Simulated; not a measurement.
## Response to strain in Mg2Ge

Consider Mg2Ge in the anti-fluorite structure (space group Fm-3m, No. 225).

```xyz
3
Lattice="0.0000 3.2106 3.2106 3.2106 0.0000 3.2106 3.2106 3.2106 0.0000" Properties=species:S:1:pos:R:3 pbc="T T T"
Ge     0.0000     0.0000     0.0000
Mg     1.6053     1.6053     1.6053
Mg     4.8159     4.8159     4.8159
```

Cartesian axes are those of the cell as printed.

Strains are applied to the cell and any free atomic positions relax.

Calculations: PBE/PAW, no SOC.

Computed cases, in order: uniaxial strain ε_xx = −2.40 %; uniaxial strain ε_xx = −0.52 %; the unstrained base; uniaxial strain ε_xx = +2.00 %.

Question: Between which two neighbouring cases does the band gap open or close?

Answer: Between uniaxial strain ε_xx = −2.40 % (zero) and uniaxial strain ε_xx = −0.52 % (0.13 eV). The whole series: uniaxial strain ε_xx = −2.40 %: zero; uniaxial strain ε_xx = −0.52 %: 0.13 eV; the unstrained base: 0.17 eV; uniaxial strain ε_xx = +2.00 %: 0.13 eV.

No phonon test of stability was made. All final runs are without spin polarisation. The zero or small gap of Mg2Ge can change with the level of theory.
